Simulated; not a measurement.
For NiGe (Pnma, No. 62, 8 atoms in the cell; start mp-1099), LDA (PAW) gives:

| Quantity | Value |
|---|---|
| bulk modulus | 165 GPa |
| cohesive energy | 5.72 eV/atom |

Q: What does PBEsol (plane waves, PAW) give for the same quantities?

A: 
- bulk modulus: 154 GPa (falls by 6.7 %)
- cohesive energy: 5.18 eV/atom (falls by 0.54 eV/atom)

Changes are worked out from the printed values.

Unless a cell is named, each level is at its own relaxed cell (LDA 12.74, PBEsol 13.11 Å³/atom).

The crystal itself was run without spin with LDA, PBEsol; a magnetic state was not tried in these runs.

Caveats: the bulk modulus is −V dP/dV from two relaxed cells at ±2 % in volume (LDA, PBEsol); the relaxation could not lower the start's symmetry, so the cell can be a saddle point above a distorted one (LDA, PBEsol). The program's density-functional and Hartree–Fock values are scalar-relativistic unless marked +SOC, with PAW data made under PBE.

A start named mp-… is a Materials Project structure, which need not be a measured phase.
